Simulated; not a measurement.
Input of the mobility step, r2SCAN, finite-displacement electron-phonon coupling, linearised Boltzmann equation, C (Fd-3m). Condition of this run: hydrostatic pressure 25 GPa (the target of the relaxation).

Input:
```
crystal:
  lattice:
    - [0.0, 1.7503808331, 1.7503808331]
    - [1.7503808331, 0.0, 1.7503808331]
    - [1.7503808331, 1.7503808331, 0.0]
  atoms:
    - { symbol: C, position: [0.0, 0.0, 0.0] }
    - { symbol: C, position: [0.25, 0.25, 0.25] }
kpoints:
  mp_grid: { grid: [8, 8, 8] }
hamiltonian:
  xc: r2scan
  pseudopotentials: { kind: paw }
scf:
  occupations: { method: fixed }
phonons:
  supercell: [4, 4, 4]
  carrier_mobility: { temperatures: [150, 200, 250, 300, 350, 400, 500, 600] }
```

An excerpt of its output:

```
--- Carrier mobility (electrons): potentials and phonons of a 4×4×4 supercell ---
  scattering by the run's harmonic phonons alone; scattering by impurities, by other carriers and their screening is left out, and so is spin–orbit coupling
  band edge at 18.8054 eV
  valley at (0.0000 0.3636 0.3636), 6 points alike, 0.00 meV above the edge
  a displaced site's charge and quadrupole, each over the dielectric constant: up to 0.000 e and 0.225 e·Å; the charges' sum missed by 0.139 e
  the run chose the mesh 132×132×132 (1.5 steps from a valley's bottom to the thermal energy of 150 K, as the couplings on a denser one leave too little of the memory); type phonons.carrier_mobility.mesh for another
  mobility, cm²/(V·s), of a tensor a third of its trace; what the velocities' spread within the cells of the mesh adds; mean energy transported, in kT; Lorenz number, in (k/e)²:
           mesh  steps/k_T     T (K)         cm⁻³     solution         MRTA        SERTA  in cells    energy    Lorenz
    132×132×132       1.52    150.00          few     5.8086e3     5.7856e3     5.6368e3    7.31 %     1.966     1.918
    132×132×132       1.76    200.00          few     3.6519e3     3.6391e3     3.5447e3    5.51 %     1.965     1.874
    132×132×132       1.97    250.00          few     2.5103e3     2.5018e3     2.4387e3    4.42 %     1.952     1.773
    132×132×132       2.15    300.00          few     1.8002e3     1.7940e3     1.7514e3    3.67 %     1.929     1.634
    132×132×132       2.33    350.00          few     1.3211e3     1.3163e3     1.2876e3    3.13 %     1.898     1.487
    132×132×132       2.49    400.00          few     9.8658e2     9.8294e2     9.6358e2    2.73 %     1.862     1.354
    132×132×132       2.78    500.00          few     5.7994e2     5.7774e2     5.6877e2    2.20 %     1.787     1.172
    132×132×132       3.04    600.00          few     3.6598e2     3.6465e2     3.6020e2    1.88 %     1.720     1.095
       66×66×66       0.76    150.00          few     6.2506e3     6.2195e3     6.1852e3   29.10 %     1.876     1.910
       66×66×66       0.88    200.00          few     3.8228e3     3.8068e3     3.7781e3   22.36 %     1.904     1.882
       66×66×66       0.98    250.00          few     2.5872e3     2.5770e3     2.5544e3   17.99 %     1.911     1.785
       66×66×66       1.08    300.00          few     1.8368e3     1.8297e3     1.8126e3   14.92 %     1.902     1.644
       66×66×66       1.16    350.00          few     1.3385e3     1.3333e3     1.3208e3   12.67 %     1.881     1.494
       66×66×66       1.24    400.00          few     9.9511e2     9.9119e2     9.8230e2   11.01 %     1.851     1.358
       66×66×66       1.39    500.00          few     5.8219e2     5.7990e2     5.7555e2    8.82 %     1.782     1.173
       66×66×66       1.52    600.00          few     3.6659e2     3.6523e2     3.6305e2    7.47 %     1.718     1.095
  SERTA leaves out what is scattered into a state
  not converged in the mesh: from the mesh of half the divisions the mobility moves by up to 7.61 %; 7.3 % of it stand in the velocities' spread within the cells; MRTA moves by up to 7.50 %
  the changes of the potential over all sites missed a rigid shift's by 0.01 % (the site terms' by 0.25 %, the kinetic term's by 0.10 %)
  the long waves of the potentials, up to 0.777 1/Å, are read off 3 elongated supercells
  the phonons are corrected at the wavevectors of the elongated supercells: the repeat alone misses a frequency there by up to 2.91 %, and what leaves one of them out by up to 1.73 %
```

Scattering by harmonic phonons alone: no impurities, screening or carrier-carrier scattering, bands fixed at 0 K. From a coarser fine mesh the values given move by up to 8 %. The mesh was bound by memory.
